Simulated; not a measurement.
Start from Mg$_{2}$Sn (space group Fm-3m, No. 225; a = 6.7471 Å; relaxed with 0.1 eV smearing). Axes: x, y, z lie along the cube axes.

Structures relaxed with plane-wave PAW DFT at the PBEsol level (unnamed code 420 eV), without spin-orbit coupling.

Base:

Simulated powder pattern, Cu Kα1, λ = 1.54056 Å (kinematic, ideal powder, no thermal factors, no anomalous dispersion; the 14 strongest lines at most, above 2 %, up to 2θ = 90°):

```
2θ (°)  I/Imax (%)    hkl
------  ----------  -----
22.81          100  (111)
26.40           16  (200)
37.68           83  (220)
44.50           50  (311)
46.59          4.7  (222)
54.34           14  (400)
59.69           21  (331)
61.40          6.2  (420)
68.01           28  (422)
72.77           15  (511)
80.45          8.5  (440)
84.97           15  (531)
86.47          3.3  (442)
```

After one change:

Simulated powder pattern, Cu Kα1, λ = 1.54056 Å (kinematic, ideal powder, no thermal factors, no anomalous dispersion; the 14 strongest lines at most, above 2 %, up to 2θ = 90°):

```
2θ (°)  I/Imax (%)
------  ----------
22.73          100
22.86           33
26.34           22
37.51           56
37.68           55
44.31           17
44.39           34
44.54           16
54.23           19
59.42           14
67.69          9.3
67.80           19
68.14          9.1
72.48          7.6
```

**Question.** Which of these changes matches the shifts?
A. biaxial strain +0.42 %, plane normal [111], relaxed out of plane
B. biaxial strain −2.50 %, plane normal [111], relaxed out of plane
C. biaxial strain +1.67 %, plane normal [111], relaxed out of plane
D. biaxial strain +0.83 %, plane normal [111], relaxed out of plane

**Answer.** A, biaxial strain +0.42 %, plane normal [111], relaxed out of plane. Its volume per atom is 25.75 Å³ against 25.60 Å³, and its space group is R-3m (No. 166).

No phonon test of stability was made.
